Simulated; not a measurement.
Subject: the energy change from cell B to cell A (net 1 Ca taken out, other atoms rearranged, in a slab cell with 16 atoms a plane). Reaction: cell B → cell A + Ca (fcc). The sign is products less reactants.

Cell A: a slab of CaO (rock salt, Fm-3m) cut along (100), 64 atoms, square cell of 9.66 Å (93.3 Å²), symmetry P4mm within 0.02 Å, 7.4 Å thick under 16 Å of vacuum, in-plane vectors held at the crystal's; planes from bottom to top: Ca8O8 × 3 | Ca7PtO8, its two faces unlike (dipole correction applied); added, foreign or displaced atoms, within the planes: Pt bound to 4 O at 2.21 Å; spin state with PBE: run without spin, k-point mesh 3×3×1.
```xyz
64
Lattice="9.6614 0.0000 0.0000 0.0000 9.6614 0.0000 0.0000 0.0000 23.2461" Properties=species:S:1:pos:R:3 pbc="T T T"
Ca     0.0000    -0.0184     7.9951
O      2.4244    -0.0090     8.0529
Ca     0.0000     2.4154    10.2614
O      2.4425     2.4154    10.3544
Ca     2.4091     0.0063    10.4077
O      0.0000    -0.0271    10.3544
Ca     2.4338     2.4154     7.9951
O      0.0000     2.4154     7.9292
Ca     0.0000     0.1090    12.8108
O      2.4006     0.0147    12.8811
Pt     0.0000     2.4154    15.2885
O      2.2045     2.4154    15.2125
Ca     2.3520     0.0633    15.2494
O      0.0000     0.2109    15.2125
Ca     2.3064     2.4154    12.8108
O      0.0000     2.4154    12.4438
Ca     0.0000     4.8491     7.9951
O      2.4244     4.8397     8.0529
Ca     0.0000     7.2461    10.4185
O      2.4172     7.2461    10.4285
Ca     2.4091     4.8244    10.4077
O      0.0000     4.8578    10.3544
Ca     2.4210     7.2461     8.0502
O      0.0000     7.2461     8.0417
Ca     0.0000     4.7218    12.8108
O      2.4006     4.8160    12.8811
Ca     0.0000     7.2461    15.1978
O      2.3565     7.2461    15.2329
Ca     2.3520     4.7674    15.2494
O      0.0000     4.6198    15.2125
Ca     2.3996     7.2461    12.8594
O      0.0000     7.2461    12.9098
Ca     4.8307    -0.0057     8.0502
O      7.2370    -0.0090     8.0529
Ca     4.8307     2.4154    10.4185
O      7.2190     2.4154    10.3544
Ca     7.2523     0.0063    10.4077
O      4.8307    -0.0018    10.4285
Ca     7.2276     2.4154     7.9951
O      4.8307     2.4154     8.0417
Ca     4.8307     0.0158    12.8594
O      7.2608     0.0147    12.8811
Ca     4.8307     2.4154    15.1978
O      7.4569     2.4154    15.2125
Ca     7.3094     0.0633    15.2494
O      4.8307     0.0589    15.2329
Ca     7.3550     2.4154    12.8108
O      4.8307     2.4154    12.9098
Ca     4.8307     4.8364     8.0502
O      7.2370     4.8397     8.0529
Ca     4.8307     7.2461    10.4425
O      7.2442     7.2461    10.4285
Ca     7.2523     4.8244    10.4077
O      4.8307     4.8326    10.4285
Ca     7.2404     7.2461     8.0502
O      4.8307     7.2461     8.0845
Ca     4.8307     4.8150    12.8594
O      7.2608     4.8160    12.8811
Ca     4.8307     7.2461    15.2392
O      7.3049     7.2461    15.2329
Ca     7.3094     4.7674    15.2494
O      4.8307     4.7718    15.2329
Ca     7.2618     7.2461    12.8594
O      4.8307     7.2461    12.9098
```

Cell B: a slab of CaO (rock salt, Fm-3m) cut along (100), 65 atoms, square cell of 9.66 Å (93.3 Å²), symmetry P4mm within 0.02 Å, 9.1 Å thick under 16 Å of vacuum, in-plane vectors held at the crystal's; planes from bottom to top: Ca8O8 × 4 | Pt, its two faces unlike (dipole correction applied); added, foreign or displaced atoms, above the top plane: Pt bound to 1 O at 1.94 Å; spin state with PBE: run without spin, k-point mesh 3×3×1.
```yaml
crystal:
  lattice:
    - [9.66142, 0.00000, 0.00000]
    - [0.00000, 9.66142, 0.00000]
    - [0.00000, 0.00000, 25.20447]
  atoms:
    - { symbol: Ca, position: [0.00001, 0.00001, 0.31888] }
    - { symbol: O, position: [0.25000, 0.00012, 0.31975] }
    - { symbol: Ca, position: [0.99959, 0.25000, 0.41320] }
    - { symbol: O, position: [0.25000, 0.25000, 0.41351] }
    - { symbol: Ca, position: [0.25000, 0.99959, 0.41320] }
    - { symbol: O, position: [0.00019, 0.00019, 0.41243] }
    - { symbol: Ca, position: [0.25000, 0.25000, 0.31909] }
    - { symbol: O, position: [0.00012, 0.25000, 0.31975] }
    - { symbol: Ca, position: [0.00070, 0.00070, 0.50948] }
    - { symbol: O, position: [0.25000, 0.00106, 0.51030] }
    - { symbol: Ca, position: [0.99135, 0.25000, 0.60587] }
    - { symbol: O, position: [0.25000, 0.25000, 0.60204] }
    - { symbol: Ca, position: [0.25000, 0.99135, 0.60587] }
    - { symbol: O, position: [0.99824, 0.99824, 0.60185] }
    - { symbol: Ca, position: [0.25000, 0.25000, 0.50830] }
    - { symbol: O, position: [0.00106, 0.25000, 0.51030] }
    - { symbol: Ca, position: [0.00001, 0.49999, 0.31888] }
    - { symbol: O, position: [0.25000, 0.49988, 0.31975] }
    - { symbol: Ca, position: [0.99997, 0.75000, 0.41314] }
    - { symbol: O, position: [0.25000, 0.75000, 0.41273] }
    - { symbol: Ca, position: [0.25000, 0.50041, 0.41320] }
    - { symbol: O, position: [0.00019, 0.49981, 0.41243] }
    - { symbol: Ca, position: [0.25000, 0.75000, 0.31881] }
    - { symbol: O, position: [0.00023, 0.75000, 0.31946] }
    - { symbol: Ca, position: [0.00070, 0.49930, 0.50948] }
    - { symbol: O, position: [0.25000, 0.49894, 0.51030] }
    - { symbol: Ca, position: [0.99751, 0.75000, 0.60302] }
    - { symbol: O, position: [0.25000, 0.75000, 0.60267] }
    - { symbol: Ca, position: [0.25000, 0.50865, 0.60587] }
    - { symbol: O, position: [0.99824, 0.50176, 0.60185] }
    - { symbol: Ca, position: [0.25000, 0.75000, 0.50891] }
    - { symbol: O, position: [0.00010, 0.75000, 0.50924] }
    - { symbol: Ca, position: [0.49999, 0.00001, 0.31888] }
    - { symbol: O, position: [0.75000, 0.00023, 0.31946] }
    - { symbol: Ca, position: [0.50041, 0.25000, 0.41320] }
    - { symbol: O, position: [0.75000, 0.25000, 0.41273] }
    - { symbol: Ca, position: [0.75000, 0.99997, 0.41314] }
    - { symbol: O, position: [0.49981, 0.00019, 0.41243] }
    - { symbol: Ca, position: [0.75000, 0.25000, 0.31881] }
    - { symbol: O, position: [0.49988, 0.25000, 0.31975] }
    - { symbol: Ca, position: [0.49930, 0.00070, 0.50948] }
    - { symbol: O, position: [0.75000, 0.00010, 0.50924] }
    - { symbol: Ca, position: [0.50865, 0.25000, 0.60587] }
    - { symbol: O, position: [0.75000, 0.25000, 0.60267] }
    - { symbol: Ca, position: [0.75000, 0.99751, 0.60302] }
    - { symbol: O, position: [0.50176, 0.99824, 0.60185] }
    - { symbol: Ca, position: [0.75000, 0.25000, 0.50891] }
    - { symbol: O, position: [0.49894, 0.25000, 0.51030] }
    - { symbol: Ca, position: [0.49999, 0.49999, 0.31888] }
    - { symbol: O, position: [0.75000, 0.49977, 0.31946] }
    - { symbol: Ca, position: [0.50003, 0.75000, 0.41314] }
    - { symbol: O, position: [0.75000, 0.75000, 0.41239] }
    - { symbol: Ca, position: [0.75000, 0.50003, 0.41314] }
    - { symbol: O, position: [0.49981, 0.49981, 0.41243] }
    - { symbol: Ca, position: [0.75000, 0.75000, 0.31870] }
    - { symbol: O, position: [0.49977, 0.75000, 0.31946] }
    - { symbol: Ca, position: [0.49930, 0.49930, 0.50948] }
    - { symbol: O, position: [0.75000, 0.49990, 0.50924] }
    - { symbol: Ca, position: [0.50249, 0.75000, 0.60302] }
    - { symbol: O, position: [0.75000, 0.75000, 0.60202] }
    - { symbol: Ca, position: [0.75000, 0.50249, 0.60302] }
    - { symbol: O, position: [0.50176, 0.50176, 0.60185] }
    - { symbol: Ca, position: [0.75000, 0.75000, 0.50835] }
    - { symbol: O, position: [0.49990, 0.75000, 0.50924] }
    - { symbol: Pt, position: [0.25000, 0.25000, 0.67909] }
```

Reference: Ca (fcc, Fm-3m), 1 atom in the cell, k-point mesh 18×18×18 on the run's own vectors. Conventional cell: a = b = c = 5.5264 Å, α = β = γ = 90.00°.

Plane-wave PAW calculations with the program, its PAW set soft_1, cutoff 420 eV, 500 eV for r2SCAN. The structures are at rest with PBE, within the held lattices; other levels are single points on them. HSE06 runs on coarser k-point meshes, mended by the PBE difference between the two meshes. Some cells are metallic or hold partly filled levels, where a hybrid on a coarse mesh is less sure. Neutral cells; Fermi-Dirac smearing of at most 0.10 eV in the solids, energies taken to zero width. The lattices are those relaxed with PBE, so at other levels the solids can be strained, which adds to the spread. Larger cells are relaxed from a start prepared with the learned potential CHGNet, on a coarser mesh till forces fall under 0.03 eV/Å, which some starts already meet. A dispersion term (D3(BJ), or D4 for r2SCAN) was computed beside these levels and is taken off wherever the name lacks it. Space groups of crystals are read within 0.01 Å. Static lattices, no vibrational contributions. The structures are the rest points that the relaxations reached, not proven lowest. Spin-orbit coupling is left out. No correction for cell size. Cell A has symmetry P4mm within 0.02 Å and got no random move, so less symmetric positions, which may lie lower, weren't tried. Cell B has symmetry P4mm within 0.02 Å and got no random move, so less symmetric positions, which may lie lower, weren't tried.

Task: What value does r2SCAN give?

Result: 4.27 eV, for cell B → cell A + Ca (fcc).

Task: List the value at the remaining levels and say how far they part.

Result: 
```
Method  value (eV)  less r2SCAN
------  ----------  -----------
PBE           3.81        -0.46
HSE06         4.14        -0.13
```

The levels shown span 0.46 eV, from PBE (3.81) to r2SCAN (4.27).
